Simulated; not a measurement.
**H on the 1x1 (111) surface of fcc Au (the real clean face reconstructs), one in a 2x2 cell, started at the site 'hollow Au-Au-Au over Au at depth 2.4 Å'**

All values below come from r2SCAN, at the PBE geometry (plane waves to 500 eV, PAW).

Model: 17-atom slab, 7.2 Å thick at the start under the adsorbate (thin: gaps and levels are the slab's own), 6x6x1 mesh, Fermi-Dirac 0.1 eV, dipole correction, single point; on the structure that PBE left under its start's symmetry; no spin, no spin-orbit, no U, no dispersion correction. At the end it is bonded to 3 Au. In PBE this state lies 0.04 eV over the lowest of the starts that converged ('hollow Au-Au-Au over Au at depth 4.8 Å').

```yaml
adsorption energy against ½ H2(g) at the same level: 0.21 eV
work_function_of_the_top_face: 5.12 eV
change_of_the_work_function: -0.024 eV
change_of_the_step_from_the_bottom_to_the_top_vacuum_level_against_the_clean_slab: -0.068 eV
height of the binding atom over the mean of the host atoms within 0.3 Å of the top one: 0.769 Å
nearest_host_atoms_of_the_binding_atom: Au at 1.89 Å, Au at 1.89 Å, Au at 1.89 Å
cost: very roughly 4 core-minutes
```

A negative adsorption energy means that the adsorbate is more stable on the surface than in its reference.
